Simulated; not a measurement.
Take Pd in the fcc (Cu type) structure (space group Fm-3m, No. 225; relaxed with 0.1 eV smearing) as the base.

```yaml
crystal:
  lattice:
    - [0.00000, 1.97266, 1.97266]
    - [1.97266, 0.00000, 1.97266]
    - [1.97266, 1.97266, 0.00000]
  atoms:
    - { symbol: Pd, position: [0.00000, 0.00000, 0.00000] }
```

Cartesian axes are those of the cell as printed.

Calculations: PBE/PAW, no spin-orbit coupling, earlier PAW set.

Base values:

```
Property                            Value
-----------------------------  ----------
Shortest interatomic distance  5.272 bohr
Band gap                             zero
```

It is then changed as follows: uniaxial stress, 8 GPa compression along z; all other stress components relax to zero.

Problem. What does the calculation give for the energy relative to the base after the change?

Solution. The energy increases by 68 meV/atom.

Problem. Estimate the effect on the shortest interatomic distance.

Solution. The shortest interatomic distance falls by 0.156 bohr, from 5.272 bohr to 5.116 bohr.

Problem. What does the calculation give for the band gap after the change?

Solution. The band gap remains zero.

Load acts through the strain it causes; cell and atoms are relaxed under it. Beyond what the load breaks, stability against distortions was not tested. All final runs are without spin polarisation. Under uniaxial stress, 8 GPa compression along z the cell changed shape so far that it is another structure.
